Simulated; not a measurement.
**Several settings converged on Zn (P-3m1, 2 atoms in the cell)**

```
Zn
1.0
    1.33665    -2.31515     0.00000
    1.33665     2.31515     0.00000
    0.00000     0.00000     4.97475
Zn
2
Direct
  0.33333   0.66667   0.26005
  0.66667   0.33333   0.75000
```

Base method: PBE (plane waves, PAW).

Base settings: basis.ecutwfc = 30.9 Ry; kpoints.mp_grid.grid = 14 14 7; hamiltonian.xc = pbe; hamiltonian.pseudopotentials = {kind: paw} (the program's default PAW files); scf.occupations.method = gaussian; scf.occupations.width = 0.0073 Ry.

The count of work is k-points × plane waves × bands × iterations; it is no time. 

**The cutoff for other potential files**

Level: DFT, PBE, plane waves, harder PAW files (source: dft).

In this ladder: hamiltonian.pseudopotentials = {kind: paw, source: dft}.

The second cell is the first with its lattice scaled by 0.98.

The mesh stays at the base's, so the ladder's end is converged at best in this setting alone.

The first pressure column holds the program's estimate of the finite-basis (Pulay) stress, which hides part of the cutoff error; the other is without it.

Only quantities that move along the ladder and can be compared are tabulated.

```tsv
basis.ecutwfc	free energy less the last step's (meV/atom)	energy of the compressed cell less the first (meV/atom)	pressure (GPa)	pressure without the Pulay estimate (GPa)	largest difference of a force vector from the last step's (eV/Å)	count of work / last
21.7 Ry	27112.42	109.59	4.45	-1413.03	0.069	0.11
26.8 Ry	4477.25	10.17	-0.28	-304.14	0.048	0.14
33.8 Ry	286.57	8.23	-0.95	-29.83	0.002	0.18
41.2 Ry	6.82	6.93	-1.06	-2.24	0.000	0.28
48.5 Ry	0.33	6.90	-1.06	-1.06	0.000	0.36
58.1 Ry	0.15	6.91	-1.06	-1.06	0.000	0.46
72.8 Ry	0.07	6.91	-1.06	-1.06	0.000	0.66
97 Ry	0.00	6.91	-1.06	-1.06	0.000	1.0
```

Coarsest basis.ecutwfc that holds the forces within 0.01 eV/Å of the last step, with all finer ones: 33.8 Ry, at 0.18 of the last step's count of work; the step before is off by 0.048 eV/Å.

Coarsest basis.ecutwfc that holds the pressure without the Pulay estimate within 0.5 GPa of the last step, with all finer ones: 48.5 Ry, at 0.36 of the last step's count of work; the step before is off by 1.2 GPa.

Coarsest basis.ecutwfc that holds the pressure within 0.5 GPa of the last step, with all finer ones: 33.8 Ry, at 0.18 of the last step's count of work; the step before is off by 0.77 GPa.

The energy difference between the two cells stays within 1 meV/atom of the last step's from 41.2 Ry on, the total only from 48.5 Ry on: much of the error is common to both cells and cancels.

At the lowest cutoff the pressure without the Pulay estimate lies 1410 GPa under the last step's, the usual sign of Pulay stress in an incomplete plane-wave basis.

**The density cutoff**

The second cell is the first with its lattice scaled by 0.98.

The mesh stays at the base's, so the ladder's end is converged at best in this setting alone.

Only quantities that move along the ladder and can be compared are tabulated.

```tsv
basis.ecutrho_ratio	free energy less the last step's (meV/atom)	energy of the compressed cell less the first (meV/atom)	pressure (GPa)	largest difference of a force vector from the last step's (eV/Å)
2	-12.41	5.27	-0.27	0.015
3	-0.18	6.81	-1.05	0.000
4	0.00	6.82	-1.07	0.000
5	0.00	6.82	-1.07	0.000
6	0.00	6.82	-1.07	0.000
8	0.00	6.82	-1.07	0.000
10	0.00	6.82	-1.07	0.000
12	0.00	6.82	-1.07	0.000
16	0.00	6.82	-1.07	0.000
```

Coarsest basis.ecutrho_ratio that holds the free energy within 5 meV/atom of the last step, with all finer ones: 3; the step before is off by 12 meV/atom.

Coarsest basis.ecutrho_ratio that holds the energy of the compressed cell less the first within 0.5 meV/atom of the last step, with all finer ones: 3; the step before is off by 1.5 meV/atom.

Coarsest basis.ecutrho_ratio that holds the forces within 0.01 eV/Å of the last step, with all finer ones: 3; the step before is off by 0.015 eV/Å.

On the base run: the starting cell has typed, rounded lattice constants, without a prior relaxation at this level. Its lattice was rescaled by up to half a per cent. One atom was moved a little off its site on purpose.

Keys are those of the program.
